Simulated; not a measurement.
A structure of (CaO)13/(CdO)3 rock salt (001) superlattice on CdO off equilibrium:

```xyz
32
Lattice="3.3711 0.0000 0.0000 0.0000 3.3711 0.0000 0.0000 0.0000 38.8068" Properties=species:S:1:pos:R:3 pbc="T T T"
Ca     0.0000     0.0000     0.0000
O      1.6856     1.6856     0.0000
Ca     1.6856     1.6856     2.4350
O      0.0000     0.0000     2.4350
Ca     0.0000     0.0000     4.8699
O      1.6856     1.6856     4.8699
Ca     1.6856     1.6856     7.3049
O      0.0000     0.0000     7.3049
Ca     0.0000     0.0000     9.7399
O      1.6856     1.6856     9.7399
Ca     1.6856     1.6856    12.1748
O      0.0000     0.0000    12.1748
Ca     0.0000     0.0000    14.6098
O      1.6856     1.6856    14.6098
Ca     1.6856     1.6856    17.0448
O      0.0000     0.0000    17.0448
Ca     0.0000     0.0000    19.4797
O      1.6856     1.6856    19.4797
Ca     1.6856     1.6856    21.9147
O      0.0000     0.0000    21.9147
Ca     0.0000     0.0000    24.3497
O      1.6856     1.6856    24.3497
Ca     1.6856     1.6856    26.7846
O      0.0000     0.0000    26.7846
Ca     0.0000     0.0000    29.2196
O      1.6856     1.6856    29.2196
Cd     1.6856     1.6856    31.6291
O      0.0000     0.0000    31.6291
Cd     0.0000     0.0000    34.0132
O      1.6856     1.6856    34.0132
Cd     1.6856     1.6856    36.3973
O      0.0000     0.0000    36.3973
```

Level of theory: PBE (plane waves to 420 eV, PAW). No spin–orbit coupling. Its k-point mesh 9×9×1, Fermi–Dirac width 0.01 eV.

**Question.** What forces act on the atoms (eV/Å, in the order given), and what is the pressure?

**Answer.** 
```tsv
atom	Fx	Fy	Fz
Ca1	0.000	0.000	-0.462
O2	0.000	0.000	0.419
Ca3	0.000	0.000	-0.021
O4	0.000	0.000	0.033
Ca5	0.000	0.000	-0.005
O6	0.000	0.000	-0.002
Ca7	0.000	0.000	0.000
O8	0.000	0.000	0.001
Ca9	0.000	0.000	0.000
O10	0.000	0.000	0.000
Ca11	0.000	0.000	0.000
O12	0.000	0.000	0.000
Ca13	0.000	0.000	0.000
O14	0.000	0.000	0.000
Ca15	0.000	0.000	0.000
O16	0.000	0.000	0.000
Ca17	0.000	0.000	0.000
O18	0.000	0.000	0.000
Ca19	0.000	0.000	0.000
O20	0.000	0.000	-0.001
Ca21	0.000	0.000	0.005
O22	0.000	0.000	0.002
Ca23	0.000	0.000	0.021
O24	0.000	0.000	-0.033
Ca25	0.000	0.000	0.462
O26	0.000	0.000	-0.419
Cd27	0.000	0.000	0.104
O28	0.000	0.000	-0.087
Cd29	0.000	0.000	0.000
O30	0.000	0.000	0.000
Cd31	0.000	0.000	-0.104
O32	0.000	0.000	0.087
```

Pressure: 1.69 GPa.
